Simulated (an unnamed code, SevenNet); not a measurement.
For CaMg₂Bi₂ (P-3m1, No. 164; start mp-29208), the machine-learned potential SevenNet-l3i5 (trained on PBE and PBE+U data) gives:

| Item | Result |
|---|---|
| lattice parameter a | 4.796 Å |
| lattice parameter c | 7.734 Å |
| formation enthalpy | -0.521 eV/atom |

Question: What does PBEsol in the unnamed code (plane waves, PAW) give for the same quantities?

Answer: 
- lattice constant a: 4.735 Å (decreases by 1.3 %)
- lattice parameter c: 7.599 Å (shrinks by 1.7 %)
- formation enthalpy: -0.576 eV/atom (moves by -0.055 eV/atom)

Changes are worked out from the printed values.

Unless a cell is named, each level is at its own relaxed cell (SevenNet-l3i5 30.82, PBEsol 29.50 Å³/atom).

Levels without +SOC leave out spin–orbit coupling, which shifts energies and cells of such heavy elements.

Caveats: the relaxation could not lower the start's symmetry, so the cell can be a saddle point above a distorted one (SevenNet-l3i5, PBEsol). The unnamed code's density-functional and Hartree–Fock values are scalar-relativistic unless marked +SOC, with PAW data made under PBE.

A start named mp-… is a Materials Project structure, which can be a computed phase never made.

The unnamed code is a program for electronic structure.
